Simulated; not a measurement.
# Response to strain in Sn

Start from Sn (space group I4_1/amd, No. 141; a = 5.949 Å, c = 3.214 Å; relaxed with 0.1 eV smearing). Axes: x, y, z lie along a, b, c of the conventional cell.

Strains are applied to the cell and any free atomic positions relax; under biaxial strain the out-of-plane vector relaxes too.

Method: PBE, PAW, 420 eV (without spin-orbit coupling).

Candidates:
(a) isotropic strain +4.77 %
(b) biaxial strain +0.86 %, plane normal [001], relaxed out of plane
(c) biaxial strain +3.88 %, plane normal [001], relaxed out of plane
(d) tensor shear ε_xz = +1.69 %

Notes on the quantities. energy relative to the base: free energy F.

Task: Order them by energy relative to the base, highest first.

Result: (a) isotropic strain +4.77 % (+72 meV/atom), (c) biaxial strain +3.88 %, plane normal [001], relaxed out of plane (+23 meV/atom), (d) tensor shear ε_xz = +1.69 % (+2.0 meV/atom), (b) biaxial strain +0.86 %, plane normal [001], relaxed out of plane (+1.3 meV/atom)

A biaxial case was relaxed in a doubled cell and then solved in the primitive one. Whether these cells are dynamically stable was not tested.
